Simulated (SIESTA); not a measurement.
## Sensitivity of a calculation on NiSi2 (P1, 3 atoms in the cell) to its settings

```yaml
crystal:
  lattice:
    - [0.00000, 2.70500, 2.70500]
    - [2.70500, 0.00000, 2.70500]
    - [2.70500, 2.70500, 0.00000]
  atoms:
    - { symbol: Si, position: [0.26047, 0.26246, 0.24508] }
    - { symbol: Si, position: [0.71835, 0.75347, 0.78453] }
    - { symbol: Ni, position: [0.02118, 0.98407, 0.97038] }
```

Base run A: GGA PBE, numerical atomic orbitals DZP, PseudoDojo PBE standard norm-conserving potentials (rewritten from UPF to PSML) in SIESTA, self-consistent single point.

Its settings: XC.functional = GGA; XC.authors = PBE; potentials = PseudoDojo PBE standard; PAO.BasisSize = DZP; PAO.EnergyShift = 0.005 Ry; MeshCutoff = 300 Ry; kgrid.MonkhorstPack = 7 7 7; OccupationFunction = MP; OccupationMPOrder = 0; ElectronicTemperature = 100 meV; MaxSCFIterations = 150; SCF.Mixer.Method = Pulay; SCF.Mixer.Weight = 0.25; SCF.Mixer.History = 8; SCF.DM.Tolerance = 1.0E-04.

The starting cell has typed, rounded lattice constants, without a prior relaxation at this level. Its atoms were displaced at random from the sites of space group no. 225. Spin polarisation is off. Values carry the incompleteness of an atom-centred basis. In the base run, with a pressure of about 6 GPa the cell is away from its equilibrium volume at this level. In the base run, forces exceed 1 eV/Å.

ΔF is the free energy per atom less that of run A. A dash stands where there is no value to compare (another energy zero or no entropy term, no result, no spin, no clean gap, or a mesh too coarse for one). Absolute energies have different zeros for different potentials, functionals, Hubbard and dispersion terms and are not compared across them.

Run A gave: pressure (GPa) 5.94; largest force (eV/Å) 1.949; k-points 172; valence electrons 26.

Runs:
- B: 1 x 1 x 2 supercell, mesh divided and rounded up; kgrid.MonkhorstPack: 7 7 7 → 7 7 4
- C: MeshCutoff: 300 Ry → 120 Ry
- D: kgrid.MonkhorstPack: 7 7 7 → 12 12 12
- E: parallel starting moments (0 0 3 μB); Spin: default → polarized; DM.InitSpin: default → [1 +0.00, 2 +0.00, 3 +3.00]
- F: XC.functional: GGA → VDW; XC.authors: PBE → KBM [VDW KBM]
- G: PAO.SplitNorm: default → 0.2
- H: MaxSCFIterations: 150 → 300; SCF.Mixer.Weight: 0.25 → 0.3
- I: MeshCutoff: 300 Ry → 100 Ry

Q: What does run I change against A?

A: The free energy goes down by 74.2 meV/atom, the pressure goes from 5.94 to 7.10 GPa and the largest force hardly changes (1.949 to 1.950 eV/Å).

```csv
run,ΔF (meV/atom),pressure (GPa),largest force (eV/Å),k-points,valence electrons
A,0.00,5.94,1.949,172,26
B,2.1,5.82,1.952,102,52
C,-24.6,6.38,1.936,172,26
D,3.8,6.03,1.929,948,26
E,0.00,5.94,1.949,172,26
F,–,8.42,1.872,172,26
G,16.8,6.23,1.919,172,26
H,0.00,5.94,1.949,172,26
I,-74.2,7.10,1.950,172,26
```
